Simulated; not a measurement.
The reference is InP in the zinc blende structure (space group F-43m, No. 216; a = 5.960 Å). Axes: x, y, z lie along the cube axes.

Structures relaxed with PBE (plane waves to 420 eV, PAW, spin-orbit coupling left out).

Base:

Simulated powder pattern, Cu Kα1, λ = 1.54056 Å (kinematic, ideal powder, no thermal factors, no anomalous dispersion; the 8 strongest lines at most, above 2 %, up to 2θ = 90°):

```json
[
 {"2θ (°)": "25.87", "I/Imax (%)": "100", "hkl": "(111)"},
 {"2θ (°)": "29.96", "I/Imax (%)": "26", "hkl": "(200)"},
 {"2θ (°)": "42.89", "I/Imax (%)": "56", "hkl": "(220)"},
 {"2θ (°)": "50.77", "I/Imax (%)": "46", "hkl": "(311)"},
 {"2θ (°)": "62.26", "I/Imax (%)": "8.9", "hkl": "(400)"},
 {"2θ (°)": "68.58", "I/Imax (%)": "18", "hkl": "(331)"},
 {"2θ (°)": "78.57", "I/Imax (%)": "18", "hkl": "(422)"},
 {"2θ (°)": "84.38", "I/Imax (%)": "14", "hkl": "(333)"}
]
```

After one change:

Simulated powder pattern, Cu Kα1, λ = 1.54056 Å (kinematic, ideal powder, no thermal factors, no anomalous dispersion; the 8 strongest lines at most, above 2 %, up to 2θ = 90°):

```csv
2θ (°),I/Imax (%)
25.63,34
26.24,100
30.22,34
42.86,38
43.65,36
50.61,16
51.30,29
51.65,15
```

Q: What was done to the base?
A. biaxial strain −0.83 %, plane normal [111], relaxed out of plane
B. biaxial strain −1.67 %, plane normal [111], relaxed out of plane
C. biaxial strain +2.50 %, plane normal [111], relaxed out of plane
D. biaxial strain −2.50 %, plane normal [111], relaxed out of plane

A: B, biaxial strain −1.67 %, plane normal [111], relaxed out of plane. Its volume per atom is 25.82 Å³ against 26.46 Å³, and its space group is R3m (No. 160).

Stability against distortions was not tested.

The program is a quantum-chemistry and plane-wave code.
